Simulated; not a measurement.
Starting structure for a constructed model of the (110) surface of bcc Mo, a layer of Cu in place of the third plane (bottom of the slab: a bare face, its two planes held).

```yaml
crystal:
  lattice:
    - [2.73735, 0.00000, 0.00000]
    - [-0.91245, 2.58080, 0.00000]
    - [0.00000, 0.00000, 27.00000]
  atoms:
    - { symbol: Mo, position: [0.50000, 0.50000, 0.29794] }
    - { symbol: Mo, position: [0.00000, 0.00000, 0.38072] }
    - { symbol: Mo, position: [0.50000, 0.50000, 0.46350] }
    - { symbol: Cu, position: [0.00000, 0.00000, 0.54139] }
    - { symbol: Mo, position: [0.50000, 0.50000, 0.61928] }
    - { symbol: Mo, position: [0.00000, 0.00000, 0.70206] }
```

Computed with PBE (plane waves to 420 eV, PAW).

Slab: 6 atoms, 10.9 Å thick at the start with caps and adatoms (thin: gaps and levels are the slab's own); k 14x14x1, smearing 0.1 eV, dipole-corrected; 2 atoms held, the rest relaxed; start symmetry kept, larger cells not searched; no spin, no spin-orbit, no U. Held atoms (counted from 1): 1, 2.

Problem. Which atoms move most when this structure relaxes, how far, and what energy is gained?

Solution. the energy falls by 0.082 eV. This is a local relaxation with the Cu kept in the third plane; it doesn't show which plane Cu prefers. Moves over a fifth of the largest (Å, atoms counted from 1):

| atom | Δx | Δy | Δz |
|---|---|---|---|
| Mo6 | 0.00 | 0.00 | -0.16 |
| Mo3 | 0.00 | 0.00 | -0.04 |

Path of the relaxation:

| step | E − E_final (eV) | largest force component (eV/Å) |
|---|---|---|
| 1 | 0.082 | 0.946 |
| 2 | 0.040 | 0.851 |
| 3 | 0.001 | 0.084 |
| 4 | 0.000 | 0.048 |
| 5 | 0.000 | 0.002 |
